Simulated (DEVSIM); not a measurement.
Structure: TiN/SiO2/p-Si capacitor, at 250 K.

Layer 1 from the left is SiO2, thickness (nm) 5.90. Layer 2 from the left is Si, thickness (nm) 730, Na (cm⁻³) 6.2e17.

Metal gate on the left, work function 4.7 eV. Fixed charge at the semiconductor interface -4.3e11 cm⁻² (in units of +e); no interface traps.

The device is made up for the run: typed textbook-type constants, with dimensions and the other settings drawn at random. Values at 300 K; Nc and Nv go as T^1.5, mobilities as T to minus their exponent, the gap by Varshni's rule with the affinity fixed.

SiO2: gap (eV) 9, affinity (eV) 0.9, permittivity 3.9. Si: gap (eV) 1.124, affinity (eV) 4.05, permittivity 11.7, Nc (cm⁻³) 2.86e19, Nv (cm⁻³) 3.1e19, Varshni α (eV/K) 0.000473, Varshni β (K) 636.

Model (solved in DEVSIM): 1D Poisson equation in equilibrium, Boltzmann statistics, complete ionisation; no quantum confinement or tunnelling. Metal contacts follow the ideal Schottky-Mott rule: no Fermi-level pinning, no interface dipoles.

Question: What does the simulation give for the flat-band voltage, the minimum of the low-frequency capacitance?

Answer: flat-band voltage -0.29 V; minimum of the low-frequency capacitance 0.178 μF/cm².
